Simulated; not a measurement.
A 97-atom cell of O interstitial in wurtzite GaN, charge −1, off equilibrium (a step of a relaxation). Calculation: PBE, PAW (plane waves to 420 eV). 2×2×2 shifted k-points, spin-polarised from a moment of 1 μB. The relaxation began from the geometry relaxed at the charge before, with small random moves. Other starts of this defect can end lower.

```
97
Lattice="9.655 0.000 0.000 0.000 11.149 0.000 0.000 0.000 10.486" Properties=species:S:1:pos:R:3 pbc="T T T"
Ga    -0.002     1.872     5.223
Ga    -0.003     3.802     2.674
Ga     1.569     0.914     2.606
Ga     1.617     4.655     5.264
N     -0.003     2.005     2.088
N     -0.002     3.757     4.641
N      1.599     0.931     4.594
N      1.619     4.671     1.984
Ga    -0.049     1.810    10.542
Ga    -0.009     3.704     7.878
Ga     1.607     0.935     7.837
Ga     1.598     4.625    10.493
N     -0.007     1.865     7.190
N     -0.014     3.708     9.851
N      1.649     0.963     9.777
N      1.607     4.642     7.232
Ga     0.003     7.423     5.235
Ga     0.030     9.295     2.609
Ga     1.626     6.524     2.618
Ga     1.616    10.217     5.227
N      0.004     7.426     1.962
N      0.008     9.276     4.611
N      1.621     6.510     4.598
N      1.714    10.155     2.083
Ga    -0.005     7.387    10.476
Ga    -0.001     9.266     7.812
Ga     1.607     6.495     7.878
Ga     1.531    10.200    10.531
N     -0.002     7.394     7.191
N     -0.001     9.137     9.714
N      1.623     6.472     9.848
N      1.609    10.217     7.196
Ga     3.212     1.858     5.226
Ga     3.207     3.709     2.621
Ga     4.822     0.924     2.610
Ga     4.826     4.640     5.248
N      3.205     1.851     1.975
N      3.216     3.721     4.595
N      4.822     0.921     4.586
N      4.823     4.636     1.981
Ga     3.209     1.860    10.464
Ga     3.215     3.713     7.872
Ga     4.819     0.933     7.866
Ga     4.815     4.660    10.492
N      3.223     1.868     7.191
N      3.221     3.725     9.844
N      4.805     0.927     9.834
N      4.819     4.654     7.219
Ga     3.224     7.431     5.267
Ga     3.285     9.263     2.671
Ga     4.836     6.487     2.630
Ga     4.833    10.226     5.272
N      3.245     7.421     1.985
N      3.249     9.278     4.639
N      4.829     6.498     4.607
N      4.849    10.220     1.978
Ga     3.214     7.441    10.494
Ga     3.202     9.299     7.889
Ga     4.826     6.507     7.880
Ga     4.821    10.215    10.486
N      3.212     7.430     7.237
N      3.200     9.291     9.859
N      4.824     6.512     9.849
N      4.824    10.220     7.239
Ga     6.426     1.858     5.223
Ga     6.439     3.714     2.615
Ga     8.073     0.947     2.605
Ga     8.036     4.656     5.261
N      6.429     1.866     1.966
N      6.437     3.721     4.591
N      8.037     0.934     4.593
N      8.028     4.672     1.982
Ga     6.393     1.872    10.466
Ga     6.425     3.716     7.865
Ga     8.026     0.940     7.815
Ga     8.037     4.630    10.494
N      6.407     1.874     7.181
N      6.408     3.735     9.839
N      7.927     0.998     9.722
N      8.034     4.643     7.228
Ga     6.436     7.431     5.258
Ga     6.428     9.286     2.649
Ga     8.038     6.524     2.615
Ga     8.045    10.220     5.225
N      6.426     7.431     1.983
N      6.425     9.284     4.621
N      8.039     6.508     4.594
N      8.009    10.196     2.037
Ga     6.438     7.446    10.491
Ga     6.445     9.299     7.880
Ga     8.042     6.497     7.874
Ga     8.110    10.247    10.454
N      6.437     7.430     7.229
N      6.437     9.294     9.842
N      8.026     6.476     9.846
N      8.040    10.218     7.195
O     -0.015    -0.005     0.713
```

### Question
Which atoms (counted from 1) feel the largest forces, and how much energy is released by the end of this relaxation?

### Answer

```
atom     Fx    Fy     Fz  size (eV/Å)
----  -----  ----  -----  -----------
Ga41   0.09  0.07   0.41         0.42
Ga9   -0.15  0.27  -0.20         0.37
Ga92  -0.12  0.01  -0.31         0.33
N30   -0.02  0.15   0.29         0.33
```
Relaxation lowers the energy by 0.047 eV.
